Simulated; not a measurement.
Subject: the energy of the reaction as written. Reaction: Br (Cmce) + 8 C (graphite) → cell A. The sign is products less reactants.

Cell A: a layer of C (graphite, P6₃/mmc), 9 atoms, hexagonal cell of 4.93 Å (21.0 Å²), symmetry P3m1 within 0.02 Å, 3.3 Å thick under 14 Å of vacuum, in-plane vectors held at the crystal's; planes from bottom to top: C8 | Br, its two faces unlike (dipole correction applied); added, foreign or displaced atoms, above the top plane: Br with no bond to the solid, its nearest contact Br···C 3.34 Å; spin state with PBE: net moment 0.8 μB a cell, k-point mesh 7×7×1.
```
BrC8
1.0
    4.92992     0.00000     0.00000
   -2.46496     4.26944     0.00000
    0.00000     0.00000    17.67185
C Br
8 1
Direct
  0.99991   0.99995   0.44214
  0.33333   0.16667   0.44226
  0.00000   0.50000   0.44243
  0.33337   0.66669   0.44224
  0.50005   0.99995   0.44214
  0.83331   0.16663   0.44224
  0.50005   0.50009   0.44214
  0.83331   0.66669   0.44224
  0.33333   0.16667   0.63104
```

Reference: Br (Cmce), 4 atoms in the cell, k-point mesh 10×10×4 on the run's own vectors. Conventional cell: a = 6.988 Å, b = 4.142 Å, c = 8.585 Å, α = β = γ = 90.00°.

Reference: C (graphite, P6₃/mmc), 16 atoms in the cell, the relaxed perfect crystal repeated, atoms not moved again, k-point mesh 7×7×4 on the run's own vectors.

Computed with an electronic-structure code (plane waves, PAW), its PAW set soft_1, cutoff 420 eV, 500 eV for r2SCAN. The structures are at rest with PBE+D3(BJ), within the held lattices; other levels are single points on them. Neutral cells; Fermi-Dirac smearing of at most 0.05 eV in the solids, energies taken to zero width. The lattices are those relaxed with PBE+D3(BJ), so at other levels the solids can be strained, which adds to the spread. A dispersion term (D3(BJ), or D4 for r2SCAN) was computed beside these levels and is taken off wherever the name lacks it. Space groups of crystals are read within 0.01 Å. Static lattices, no vibrational contributions. The structures are the rest points that the relaxations reached, not proven lowest. No search over spin orders was made beyond those shown. No correction for cell size. Cell A has symmetry P3m1 within 0.02 Å and got no random move, so less symmetric positions, which may lie lower, weren't tried.

**Question.** Give the value at the level r2SCAN+D4.

**Answer.** 1.55 eV, for Br (Cmce) + 8 C (graphite) → cell A.

**Question.** What do the other levels give, and how wide is the spread?

**Answer.** 
| Method | value (eV) | less r2SCAN+D4 |
|---|---|---|
| PBE | 0.95 | -0.60 |
| PBE+D3(BJ) | 1.53 | -0.02 |
| r2SCAN | 1.23 | -0.32 |

The levels shown span 0.60 eV, from PBE (0.95) to r2SCAN+D4 (1.55).

The program is a code for electronic structure.
